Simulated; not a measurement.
**MnP-type NiSi (1 0 0) on silicon (0 0 1), B on 6 of 6 substrate sites at each interface (film strained to the substrate, faces as cut)**

A periodic stack without vacuum, MnP-type NiSi (1 0 0) on silicon (0 0 1), B on 6 of 6 substrate sites at each interface (film strained to the substrate, faces as cut): substrate slab Si60B12, film Ni40Si30, surface cells [[0, -1], [6, 2]] and [[0, -1], [5, -1]], film strained by -2.6 and -2.4 %, faces Si/Si and Ni/Ni as cut (like faces can put a slab off its formula).

The start was prepared with a machine-learned potential, and the result is one local minimum, with the in-plane cell held and forces under 0.04 eV/Å; the film can end far from its bulk form.

All values below come from PBE (plane waves to 420 eV, PAW). Spin–orbit coupling is left out; the runs are not spin-polarised; PBE gaps are too small against experiment. Its k-point mesh 5×2×1, Fermi–Dirac width 0.05 eV.

The interface area is 89.8 Å² and the period is 24.26 Å. The gaps between the outermost planes at the two interfaces comes out as 0.20 and 0.20 Å. The B–Ni contacts across the interfaces within 1.22 times the sum of covalent radii comes out as 34, mean 2.08 Å, the Ni–Si contacts across the interfaces within 1.22 times the sum of covalent radii is 20, mean 2.41 Å and the B–Si contacts across the interfaces within 1.22 times the sum of covalent radii is 10, mean 2.18 Å. The hole barrier (PBE) is 0.06 eV and the electron barrier (PBE) is 0.54 eV.

```yaml
crystal:
  lattice:
    - [5.46956, -0.00008, -0.08228]
    - [5.47072, 16.41014, -0.06881]
    - [-0.85178, 2.27238, 24.27514]
  atoms:
    - { symbol: Si, position: [0.96634, 0.97342, 0.06941] }
    - { symbol: Si, position: [0.31300, 0.17021, 0.04632] }
    - { symbol: Si, position: [0.66069, 0.32201, 0.06973] }
    - { symbol: Si, position: [0.98999, 0.48160, 0.06422] }
    - { symbol: Si, position: [0.37792, 0.66364, 0.05198] }
    - { symbol: Si, position: [0.67668, 0.82937, 0.06787] }
    - { symbol: B, position: [0.98129, 0.07197, 0.01757] }
    - { symbol: B, position: [0.49376, 0.26152, 0.01787] }
    - { symbol: B, position: [0.87361, 0.38775, 0.03103] }
    - { symbol: B, position: [0.03823, 0.56157, 0.00123] }
    - { symbol: B, position: [0.55271, 0.75520, 0.02100] }
    - { symbol: B, position: [0.81182, 0.90500, 0.01725] }
    - { symbol: Si, position: [0.52323, 0.97956, 0.17478] }
    - { symbol: Si, position: [0.86055, 0.13923, 0.17196] }
    - { symbol: Si, position: [0.19812, 0.30525, 0.17512] }
    - { symbol: Si, position: [0.53087, 0.47639, 0.17641] }
    - { symbol: Si, position: [0.87652, 0.64006, 0.17166] }
    - { symbol: Si, position: [0.20827, 0.80288, 0.17543] }
    - { symbol: Si, position: [0.64635, 0.07214, 0.11252] }
    - { symbol: Si, position: [0.02818, 0.22625, 0.11705] }
    - { symbol: Si, position: [0.34601, 0.39919, 0.12270] }
    - { symbol: Si, position: [0.68057, 0.56403, 0.11739] }
    - { symbol: Si, position: [0.04301, 0.72717, 0.11381] }
    - { symbol: Si, position: [0.34921, 0.89760, 0.12333] }
    - { symbol: Si, position: [0.07373, 0.95778, 0.28703] }
    - { symbol: Si, position: [0.40288, 0.12569, 0.28692] }
    - { symbol: Si, position: [0.73623, 0.29058, 0.28756] }
    - { symbol: Si, position: [0.07298, 0.45809, 0.28732] }
    - { symbol: Si, position: [0.40944, 0.62422, 0.28760] }
    - { symbol: Si, position: [0.74218, 0.79141, 0.28523] }
    - { symbol: Si, position: [0.21008, 0.05070, 0.23124] }
    - { symbol: Si, position: [0.55423, 0.21512, 0.23018] }
    - { symbol: Si, position: [0.88545, 0.38179, 0.23139] }
    - { symbol: Si, position: [0.21736, 0.55025, 0.23169] }
    - { symbol: Si, position: [0.56401, 0.71273, 0.23022] }
    - { symbol: Si, position: [0.88587, 0.88371, 0.22882] }
    - { symbol: Si, position: [0.62437, 0.94017, 0.39824] }
    - { symbol: Si, position: [0.94614, 0.10886, 0.40097] }
    - { symbol: Si, position: [0.26845, 0.27753, 0.40024] }
    - { symbol: Si, position: [0.61785, 0.44036, 0.40072] }
    - { symbol: Si, position: [0.94349, 0.60960, 0.39938] }
    - { symbol: Si, position: [0.28113, 0.77666, 0.39821] }
    - { symbol: Si, position: [0.75870, 0.03435, 0.34290] }
    - { symbol: Si, position: [0.09154, 0.19995, 0.34400] }
    - { symbol: Si, position: [0.42440, 0.36671, 0.34405] }
    - { symbol: Si, position: [0.75984, 0.53219, 0.34398] }
    - { symbol: Si, position: [0.09324, 0.70086, 0.34281] }
    - { symbol: Si, position: [0.43205, 0.86607, 0.34193] }
    - { symbol: Si, position: [0.19260, 0.91987, 0.51598] }
    - { symbol: Si, position: [0.48930, 0.09197, 0.50624] }
    - { symbol: Si, position: [0.79687, 0.26321, 0.51849] }
    - { symbol: Si, position: [0.16449, 0.42564, 0.51465] }
    - { symbol: Si, position: [0.46946, 0.59568, 0.50887] }
    - { symbol: Si, position: [0.82096, 0.76265, 0.51034] }
    - { symbol: Si, position: [0.30958, 0.01272, 0.45377] }
    - { symbol: Si, position: [0.62507, 0.18929, 0.45566] }
    - { symbol: Si, position: [0.96530, 0.34991, 0.46044] }
    - { symbol: Si, position: [0.29812, 0.51606, 0.45425] }
    - { symbol: Si, position: [0.62735, 0.68665, 0.45533] }
    - { symbol: Si, position: [0.98110, 0.85230, 0.45643] }
    - { symbol: B, position: [0.78558, 0.91571, 0.60737] }
    - { symbol: B, position: [0.02875, 0.07016, 0.61317] }
    - { symbol: B, position: [0.21836, 0.23121, 0.61354] }
    - { symbol: B, position: [0.73718, 0.42080, 0.61429] }
    - { symbol: B, position: [0.90653, 0.60454, 0.60229] }
    - { symbol: B, position: [0.30122, 0.71540, 0.62847] }
    - { symbol: Si, position: [0.85743, 0.00800, 0.56159] }
    - { symbol: Si, position: [0.14795, 0.15149, 0.56061] }
    - { symbol: Si, position: [0.50578, 0.34326, 0.58255] }
    - { symbol: Si, position: [0.82572, 0.50583, 0.56216] }
    - { symbol: Si, position: [0.15157, 0.66526, 0.56610] }
    - { symbol: Si, position: [0.57687, 0.83806, 0.57764] }
    - { symbol: Ni, position: [0.21310, 0.10490, 0.75551] }
    - { symbol: Ni, position: [0.02462, 0.29660, 0.76130] }
    - { symbol: Ni, position: [0.81069, 0.50398, 0.75966] }
    - { symbol: Ni, position: [0.60381, 0.70471, 0.75600] }
    - { symbol: Ni, position: [0.41558, 0.90105, 0.75868] }
    - { symbol: Ni, position: [0.28972, 0.11795, 0.65086] }
    - { symbol: Ni, position: [0.11150, 0.34007, 0.63686] }
    - { symbol: Ni, position: [0.91690, 0.50751, 0.65440] }
    - { symbol: Ni, position: [0.67579, 0.71519, 0.64440] }
    - { symbol: Ni, position: [0.50726, 0.91466, 0.65515] }
    - { symbol: Ni, position: [0.78691, 0.01459, 0.65341] }
    - { symbol: Ni, position: [0.55188, 0.22496, 0.65325] }
    - { symbol: Ni, position: [0.41555, 0.41992, 0.65786] }
    - { symbol: Ni, position: [0.16003, 0.61791, 0.65896] }
    - { symbol: Ni, position: [0.96359, 0.80581, 0.64802] }
    - { symbol: Ni, position: [0.94655, 0.00224, 0.76309] }
    - { symbol: Ni, position: [0.74633, 0.20479, 0.75822] }
    - { symbol: Ni, position: [0.54919, 0.39792, 0.76631] }
    - { symbol: Ni, position: [0.33972, 0.60472, 0.76160] }
    - { symbol: Ni, position: [0.14672, 0.80098, 0.76433] }
    - { symbol: Si, position: [0.60528, 0.10821, 0.71771] }
    - { symbol: Si, position: [0.38298, 0.31208, 0.71894] }
    - { symbol: Si, position: [0.20803, 0.50521, 0.72352] }
    - { symbol: Si, position: [0.97785, 0.71052, 0.72052] }
    - { symbol: Si, position: [0.80977, 0.90546, 0.72131] }
    - { symbol: Si, position: [0.18840, 0.01057, 0.69118] }
    - { symbol: Si, position: [0.97162, 0.22952, 0.68134] }
    - { symbol: Si, position: [0.81223, 0.40396, 0.69857] }
    - { symbol: Si, position: [0.58119, 0.60879, 0.68525] }
    - { symbol: Si, position: [0.34832, 0.81139, 0.68216] }
    - { symbol: Ni, position: [0.27834, 0.07948, 0.97814] }
    - { symbol: Ni, position: [0.11366, 0.29435, 0.98266] }
    - { symbol: Ni, position: [0.88185, 0.47181, 0.97123] }
    - { symbol: Ni, position: [0.68604, 0.65638, 0.98114] }
    - { symbol: Ni, position: [0.51363, 0.86970, 0.97723] }
    - { symbol: Ni, position: [0.38721, 0.09053, 0.87258] }
    - { symbol: Ni, position: [0.19060, 0.28150, 0.86612] }
    - { symbol: Ni, position: [0.97628, 0.48997, 0.86700] }
    - { symbol: Ni, position: [0.78066, 0.68604, 0.86775] }
    - { symbol: Ni, position: [0.58318, 0.88856, 0.86568] }
    - { symbol: Ni, position: [0.85583, 0.99278, 0.87197] }
    - { symbol: Ni, position: [0.66684, 0.17947, 0.87110] }
    - { symbol: Ni, position: [0.45361, 0.38679, 0.87109] }
    - { symbol: Ni, position: [0.24372, 0.58934, 0.87213] }
    - { symbol: Ni, position: [0.05527, 0.78303, 0.87367] }
    - { symbol: Ni, position: [0.02074, 0.97109, 0.97817] }
    - { symbol: Ni, position: [0.84807, 0.18806, 0.99279] }
    - { symbol: Ni, position: [0.62598, 0.36654, 0.97536] }
    - { symbol: Ni, position: [0.38336, 0.57493, 0.98100] }
    - { symbol: Ni, position: [0.22238, 0.77271, 0.97735] }
    - { symbol: Si, position: [0.67331, 0.08984, 0.95089] }
    - { symbol: Si, position: [0.49144, 0.27193, 0.93399] }
    - { symbol: Si, position: [0.27568, 0.47563, 0.94189] }
    - { symbol: Si, position: [0.03663, 0.67856, 0.94917] }
    - { symbol: Si, position: [0.87880, 0.87900, 0.93636] }
    - { symbol: Si, position: [0.99273, 0.09291, 0.82977] }
    - { symbol: Si, position: [0.77377, 0.28729, 0.83229] }
    - { symbol: Si, position: [0.56143, 0.49546, 0.83074] }
    - { symbol: Si, position: [0.37471, 0.69244, 0.83090] }
    - { symbol: Si, position: [0.16855, 0.89277, 0.83244] }
    - { symbol: Si, position: [0.28131, 0.98165, 0.91150] }
    - { symbol: Si, position: [0.05652, 0.18535, 0.91330] }
    - { symbol: Si, position: [0.87234, 0.37962, 0.90517] }
    - { symbol: Si, position: [0.64676, 0.58175, 0.90863] }
    - { symbol: Si, position: [0.47445, 0.78070, 0.90999] }
    - { symbol: Si, position: [0.55830, 0.00035, 0.79950] }
    - { symbol: Si, position: [0.37901, 0.19200, 0.79745] }
    - { symbol: Si, position: [0.15510, 0.39589, 0.80064] }
    - { symbol: Si, position: [0.95526, 0.59988, 0.79840] }
    - { symbol: Si, position: [0.76315, 0.79538, 0.79939] }
```
